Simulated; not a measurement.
```xyz
2
Lattice="4.6348 0.0000 0.0000 2.3174 4.0138 0.0000 2.3174 -1.3379 3.8009" Properties=species:S:1:pos:R:3 pbc="T T T"
Te     0.0000     0.0000     0.0000
Pb     2.3174     1.3379     1.9005
```

No spin polarisation.

Calculations: plane-wave PAW DFT at the PBE level (unnamed code 420 eV), without spin-orbit coupling. k-mesh 9×9×9 (Γ-centred); smearing 0.05 eV (Fermi–Dirac).

Question: Estimate the mean in-plane stress (compression positive).

Answer: +0.1 GPa.

Question: What is the computed space group?

Answer: R-3m (No. 166).

The cells carry an imposed strain or load. Whether these cells are dynamically stable was not tested. The cell was made from PbTe in the rock salt structure (space group Fm-3m, No. 225) by this change: biaxial strain −0.23 %, plane normal [111], relaxed out of plane.
